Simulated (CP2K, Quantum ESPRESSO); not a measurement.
A Quantum ESPRESSO input for a self-consistent single point of La2SeO2 (P-3m1, 5 atoms in the cell) (DFT, PBEsol, plane waves, GBRV 1.5 ultrasoft (PBESOL) pseudopotentials):

```fortran
&CONTROL
    calculation = 'scf',
    prefix = 'La2SeO2',
    outdir = './out',
    pseudo_dir = './',
    tprnfor = .true.,
    tstress = .true.,
/
&SYSTEM
    ibrav = 0,
    nat = 5,
    ntyp = 3,
    ecutwfc = 40,
    ecutrho = 200,
    occupations = 'fixed',
    nbnd = 28,
/
&ELECTRONS
    conv_thr = 1.0e-11,
    mixing_beta = 0.3,
/
ATOMIC_SPECIES
La   138.9055  la_pbesol_v1.uspp.F.UPF
Se    78.9710  se_pbesol_v1.uspp.F.UPF
O     15.9990  o_pbesol_v1.2.uspp.F.UPF
ATOMIC_POSITIONS {crystal}
La    0.6666666667    0.3333333333    0.7115800000
La    0.3333333333    0.6666666667    0.2884200000
Se    0.0000000000    0.0000000000    0.0000000000
O     0.6666666667    0.3333333333    0.3759600000
O     0.3333333333    0.6666666667    0.6240400000
K_POINTS {automatic}
8 8 4  0 0 0
CELL_PARAMETERS {angstrom}
   4.0873002119     0.0000000000     0.0000000000
  -2.0436501060     3.5397058164     0.0000000000
   0.0000000000     0.0000000000     7.1638400000
```

Task: Translate this input to CP2K.

Result: One input that does it (others would too):

```
&GLOBAL
  PROJECT calc
  RUN_TYPE ENERGY_FORCE
  PRINT_LEVEL LOW
&END GLOBAL
&FORCE_EVAL
  METHOD Quickstep
  STRESS_TENSOR ANALYTICAL
  &DFT
    BASIS_SET_FILE_NAME BASIS_MOLOPT
    BASIS_SET_FILE_NAME BASIS_MOLOPT_UCL
    POTENTIAL_FILE_NAME GTH_POTENTIALS
    &QS
      METHOD GPW
      EPS_DEFAULT 1E-10
    &END QS
    &MGRID
      CUTOFF 500
      REL_CUTOFF 60
      NGRIDS 5
    &END MGRID
    &SCF
      SCF_GUESS ATOMIC
      EPS_SCF 1E-7
      MAX_SCF 100
      ADDED_MOS 8
      &DIAGONALIZATION
        ALGORITHM STANDARD
      &END DIAGONALIZATION
      &MIXING
        METHOD BROYDEN_MIXING
        ALPHA 0.3
        NBUFFER 10
      &END MIXING
    &END SCF
    &KPOINTS
      SCHEME MONKHORST-PACK 8 8 4
      GAMMA_CENTERED T
    &END KPOINTS
    &XC
      &XC_FUNCTIONAL
        &PBE
          PARAMETRIZATION PBESOL
        &END PBE
      &END XC_FUNCTIONAL
    &END XC
    &PRINT
      &MO
        EIGENVALUES T
        OCCUPATION_NUMBERS T
        NDIGITS 8
        FILENAME mo
        &EACH
          QS_SCF 0
        &END EACH
        ADD_LAST NUMERIC
      &END MO
      &MULLIKEN OFF
      &END MULLIKEN
    &END PRINT
  &END DFT
  &SUBSYS
    &CELL
      A 4.08730000 0.00000000 0.00000000
      B -2.04365000 3.53970600 0.00000000
      C 0.00000000 0.00000000 7.16384000
      PERIODIC XYZ
    &END CELL
    &COORD
      La       2.04365204     1.17990082     5.09764527
      La      -0.00000204     2.35980518     2.06619473
      Se       0.00000000     0.00000000     0.00000000
      O        2.04365204     1.17990082     2.69331729
      O       -0.00000204     2.35980518     4.47052271
    &END COORD
    &KIND La
      BASIS_SET DZVP-MOLOPT-SR-GTH-q11
      POTENTIAL GTH-PBE-q11
    &END KIND
    &KIND Se
      BASIS_SET DZVP-MOLOPT-SR-GTH-q6
      POTENTIAL GTH-PBE-q6
    &END KIND
    &KIND O
      BASIS_SET DZVP-MOLOPT-SR-GTH-q6
      POTENTIAL GTH-PBE-q6
    &END KIND
  &END SUBSYS
  &PRINT
    &FORCES ON
    &END FORCES
    &STRESS_TENSOR ON
    &END STRESS_TENSOR
  &END PRINT
&END FORCE_EVAL
```

Basis, cutoffs, solver keys and any potentials are the target program's own. This input uses DFT PBEsol, GPW, DZVP-MOLOPT-SR-GTH basis, GTH-PBE potentials (GTH_POTENTIALS).

The starting cell comes from a database of computed structures (which also holds hypothetical and non-ambient phases and stackings), without a prior relaxation at this level.
